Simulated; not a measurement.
# O on the 1x1 (100) surface of monoclinic ZrO2 (cut with top plane 2 O), one in a 1x1 cell, started at the site 'over Zr at depth 1.1 Å'

Host crystal: monoclinic ZrO2, with a band gap (PBE, scalar-relativistic without spin-orbit coupling).

These are r2SCAN, at the PBE geometry and the start's symmetry (plane waves to 500 eV, PAW) values and carry that method's errors.

Model: 25-atom slab, 9.4 Å thick at the start under the adsorbate (thin: gaps and levels are the slab's own), 4x4x1 mesh, Fermi-Dirac 0.01 eV, dipole correction, single point; no symmetry held, on the structure that PBE left; spin-polarised, ending with about 2.0 μB a cell; orders that need a larger cell were not tried, no spin-orbit, no U, no dispersion correction. The program's check for a lower electronic state was not made. It is one chosen start, not shown to be the lowest state of the adsorbate.

```yaml
adsorption energy against ½ O2(g) at the same level: 1.84 eV
gap_of_the_slab_on_its_k_mesh: 1.34 eV
highest_filled_level_below_the_top_vacuum_level: 8.39 eV
change_of_the_step_from_the_bottom_to_the_top_vacuum_level_against_the_clean_slab: 0.81 eV
height of the binding atom over the mean of the host atoms within 0.3 Å of the top one: 1.064 Å
magnetic_moment_of_the_cell: 2.00 μB
nearest_host_atoms_of_the_binding_atom: Zr at 2.11 Å, O at 2.36 Å, O at 2.36 Å
note: in the relaxation the adsorbate left its starting site by 0.5 Å
```

A negative adsorption energy means that the adsorbate is more stable on the surface than in its reference.
